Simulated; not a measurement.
Consider this model of amorphous carbon (C₈₀). The frame is taken from the quench, at a set temperature of 300 K (mean kinetic temperature of the stretch 450 K), run with the CHGNet potential and a short-range wall. The volume is set by the preparation, not predicted. It is a model cell: composition and starting density were chosen by hand, and all elements were melted together. Levels lie close to the Fermi energy in this frame, and no moments were tried. The stretch lasted under a few ps.

```yaml
crystal:
  lattice:
    - [8.43132, 0.00000, 0.00000]
    - [0.00000, 8.43132, 0.00000]
    - [0.00000, 0.00000, 8.43132]
  atoms:
    - { symbol: C, position: [0.41726, 0.16068, 0.46784] }
    - { symbol: C, position: [0.89342, 0.91363, 0.48868] }
    - { symbol: C, position: [0.54981, 0.35452, 0.37696] }
    - { symbol: C, position: [0.05698, 0.99476, 0.03002] }
    - { symbol: C, position: [0.72752, 0.92221, 0.21700] }
    - { symbol: C, position: [0.14522, 0.03538, 0.48096] }
    - { symbol: C, position: [0.72668, 0.73912, 0.51438] }
    - { symbol: C, position: [0.22760, 0.08643, 0.83402] }
    - { symbol: C, position: [0.03677, 0.91915, 0.56934] }
    - { symbol: C, position: [0.71359, 0.94647, 0.90177] }
    - { symbol: C, position: [0.57514, 0.07181, 0.44607] }
    - { symbol: C, position: [0.21925, 0.44888, 0.11309] }
    - { symbol: C, position: [0.70019, 0.06144, 0.55462] }
    - { symbol: C, position: [0.30258, 0.33022, 0.79810] }
    - { symbol: C, position: [0.46684, 0.64861, 0.40691] }
    - { symbol: C, position: [0.31357, 0.02977, 0.71597] }
    - { symbol: C, position: [0.02744, 0.71874, 0.81541] }
    - { symbol: C, position: [0.75247, 0.89951, 0.59306] }
    - { symbol: C, position: [0.48605, 0.81697, 0.78846] }
    - { symbol: C, position: [0.72735, 0.39091, 0.17729] }
    - { symbol: C, position: [0.53528, 0.66165, 0.77839] }
    - { symbol: C, position: [0.05003, 0.60182, 0.95028] }
    - { symbol: C, position: [0.19929, 0.28106, 0.07538] }
    - { symbol: C, position: [0.45968, 0.84427, 0.03992] }
    - { symbol: C, position: [0.09823, 0.74170, 0.63517] }
    - { symbol: C, position: [0.27372, 0.72880, 0.62319] }
    - { symbol: C, position: [0.56247, 0.89728, 0.91051] }
    - { symbol: C, position: [0.10080, 0.57274, 0.37950] }
    - { symbol: C, position: [0.78453, 0.45134, 0.48657] }
    - { symbol: C, position: [0.36863, 0.18257, 0.28082] }
    - { symbol: C, position: [0.90311, 0.53849, 0.99653] }
    - { symbol: C, position: [0.57287, 0.42350, 0.94214] }
    - { symbol: C, position: [0.44536, 0.04075, 0.21286] }
    - { symbol: C, position: [0.45879, 0.33501, 0.23408] }
    - { symbol: C, position: [0.51304, 0.72209, 0.13672] }
    - { symbol: C, position: [0.03693, 0.82096, 0.22490] }
    - { symbol: C, position: [0.93688, 0.27155, 0.84703] }
    - { symbol: C, position: [0.96724, 0.99004, 0.73956] }
    - { symbol: C, position: [0.37388, 0.60246, 0.55591] }
    - { symbol: C, position: [0.60973, 0.73454, 0.39933] }
    - { symbol: C, position: [0.81449, 0.89181, 0.75909] }
    - { symbol: C, position: [0.83625, 0.61416, 0.52164] }
    - { symbol: C, position: [0.78475, 0.18643, 0.62747] }
    - { symbol: C, position: [0.04332, 0.44719, 0.64679] }
    - { symbol: C, position: [0.77492, 0.99691, 0.04844] }
    - { symbol: C, position: [0.58584, 0.01233, 0.29634] }
    - { symbol: C, position: [0.64086, 0.77287, 0.23544] }
    - { symbol: C, position: [0.45937, 0.32311, 0.52022] }
    - { symbol: C, position: [0.92592, 0.09433, 0.08877] }
    - { symbol: C, position: [0.09155, 0.11650, 0.33433] }
    - { symbol: C, position: [0.48247, 0.35039, 0.81328] }
    - { symbol: C, position: [0.63229, 0.58020, 0.90454] }
    - { symbol: C, position: [0.09034, 0.98699, 0.87680] }
    - { symbol: C, position: [0.86859, 0.74647, 0.82205] }
    - { symbol: C, position: [0.89018, 0.92080, 0.31116] }
    - { symbol: C, position: [0.30606, 0.42023, 0.53378] }
    - { symbol: C, position: [0.32993, 0.46757, 0.23535] }
    - { symbol: C, position: [0.91997, 0.25796, 0.01138] }
    - { symbol: C, position: [0.01472, 0.59208, 0.54524] }
    - { symbol: C, position: [0.86881, 0.40609, 0.08319] }
    - { symbol: C, position: [0.35491, 0.85982, 0.70151] }
    - { symbol: C, position: [0.34460, 0.93324, 0.13325] }
    - { symbol: C, position: [0.55581, 0.38216, 0.66200] }
    - { symbol: C, position: [0.89732, 0.14974, 0.73739] }
    - { symbol: C, position: [0.90630, 0.40082, 0.73529] }
    - { symbol: C, position: [0.22270, 0.46057, 0.37688] }
    - { symbol: C, position: [0.41922, 0.61955, 0.25679] }
    - { symbol: C, position: [0.13859, 0.58300, 0.09332] }
    - { symbol: C, position: [0.94640, 0.07662, 0.27048] }
    - { symbol: C, position: [0.07087, 0.66263, 0.23639] }
    - { symbol: C, position: [0.23129, 0.23445, 0.91795] }
    - { symbol: C, position: [0.50372, 0.55868, 0.66218] }
    - { symbol: C, position: [0.20689, 0.39442, 0.67317] }
    - { symbol: C, position: [0.28592, 0.07422, 0.55214] }
    - { symbol: C, position: [0.75016, 0.35674, 0.62506] }
    - { symbol: C, position: [0.20587, 0.20126, 0.24013] }
    - { symbol: C, position: [0.78863, 0.62291, 0.90654] }
    - { symbol: C, position: [0.69762, 0.41319, 0.34537] }
    - { symbol: C, position: [0.15557, 0.91050, 0.13021] }
    - { symbol: C, position: [0.58561, 0.36339, 0.10158] }
```

These are PBE-D3(BJ), scalar-relativistic without spin-orbit coupling (plane waves to 420 eV, PAW) values and carry that method's errors. Sampling: one k-point at (1/4, 1/4, 1/4); Fermi-Dirac width 0.05 eV; no spin polarisation. One k-point is coarse where levels lie close to the Fermi energy, as here: forces can move by some tenths of an eV/Å on a denser mesh.

Task: What static pressure (without the ions' kinetic part) does the frame have on this sampling and cutoff?

Result: 12.88 GPa

Task: What forces act on the atoms?

Result: 
| atom | Fx | Fy | Fz |
|---|---|---|---|
| C1 | -0.78 | -1.28 | -0.63 |
| C2 | -1.28 | -1.20 | -2.25 |
| C3 | 0.50 | 1.18 | -1.09 |
| C4 | -0.86 | 0.28 | 0.97 |
| C5 | 0.05 | 0.51 | -0.72 |
| C6 | 0.73 | 0.23 | 0.45 |
| C7 | 1.66 | 0.61 | 1.42 |
| C8 | -2.64 | -0.65 | 4.78 |
| C9 | 0.80 | 1.58 | 2.44 |
| C10 | 0.37 | 0.65 | 0.91 |
| C11 | -0.92 | 1.35 | -0.98 |
| C12 | 1.36 | -1.77 | -1.65 |
| C13 | -0.31 | 0.86 | 0.72 |
| C14 | 0.05 | 2.56 | 0.37 |
| C15 | -0.68 | 1.17 | 0.40 |
| C16 | 1.15 | -2.60 | -4.03 |
| C17 | 2.59 | -0.93 | 0.74 |
| C18 | 1.28 | -1.28 | -0.30 |
| C19 | -0.38 | -1.58 | -1.25 |
| C20 | -0.35 | 1.05 | 1.48 |
| C21 | 2.39 | -2.92 | 1.92 |
| C22 | -0.53 | 0.60 | -0.84 |
| C23 | 0.40 | -0.21 | -0.96 |
| C24 | -0.37 | -0.16 | -0.16 |
| C25 | 0.77 | -1.35 | 0.26 |
| C26 | -0.51 | 2.78 | 0.50 |
| C27 | -0.50 | 1.51 | 1.02 |
| C28 | -1.59 | -0.78 | 0.79 |
| C29 | -0.84 | 1.27 | -2.63 |
| C30 | 1.41 | -0.26 | 1.34 |
| C31 | -0.18 | 1.90 | -2.40 |
| C32 | -1.83 | -1.36 | 0.81 |
| C33 | -4.15 | -0.54 | -0.92 |
| C34 | -0.12 | 0.33 | -0.45 |
| C35 | 0.08 | -2.39 | 2.49 |
| C36 | 0.76 | 1.15 | 0.52 |
| C37 | -2.08 | -0.83 | -1.45 |
| C38 | 0.68 | 0.92 | 1.12 |
| C39 | 1.53 | -1.62 | -0.64 |
| C40 | -1.57 | -1.44 | -2.31 |
| C41 | 0.08 | 1.25 | 1.07 |
| C42 | 0.76 | -1.18 | -0.05 |
| C43 | -2.15 | -1.30 | -1.23 |
| C44 | -1.00 | 0.01 | 1.72 |
| C45 | 1.54 | -0.50 | 2.62 |
| C46 | 2.77 | -0.13 | -0.72 |
| C47 | 0.44 | -1.24 | -0.01 |
| C48 | -0.34 | 1.15 | 0.40 |
| C49 | -2.74 | 0.65 | 1.26 |
| C50 | 0.55 | 0.38 | -0.55 |
| C51 | -2.22 | 0.42 | 0.20 |
| C52 | -0.92 | -0.08 | -1.59 |
| C53 | 0.37 | -0.42 | -4.84 |
| C54 | -1.08 | -2.46 | -0.09 |
| C55 | -0.08 | 0.57 | -0.69 |
| C56 | -0.71 | 3.59 | -2.15 |
| C57 | 1.91 | 0.55 | 2.81 |
| C58 | 0.62 | 1.19 | 0.77 |
| C59 | 1.14 | 2.23 | -0.72 |
| C60 | 0.31 | -3.20 | 0.53 |
| C61 | -1.36 | -1.48 | -0.02 |
| C62 | -1.30 | -0.49 | -1.47 |
| C63 | 1.14 | 1.54 | -1.16 |
| C64 | 2.15 | -0.94 | 0.71 |
| C65 | 0.66 | 0.11 | -0.26 |
| C66 | -0.02 | -0.46 | 1.28 |
| C67 | -1.01 | 0.98 | -3.03 |
| C68 | -0.01 | 2.11 | -0.83 |
| C69 | 0.36 | 2.80 | -1.39 |
| C70 | 2.33 | -1.91 | 0.69 |
| C71 | 0.74 | -0.54 | 1.79 |
| C72 | 0.05 | -0.45 | 0.20 |
| C73 | 0.95 | -1.01 | 0.06 |
| C74 | 0.57 | 1.15 | -1.08 |
| C75 | 0.29 | 0.72 | 1.88 |
| C76 | -1.99 | -0.55 | -0.37 |
| C77 | -0.20 | 1.10 | 1.09 |
| C78 | 1.20 | -1.31 | 1.36 |
| C79 | 0.85 | -0.11 | 2.24 |
| C80 | -0.80 | -0.12 | -0.25 |
(forces in eV/Å)
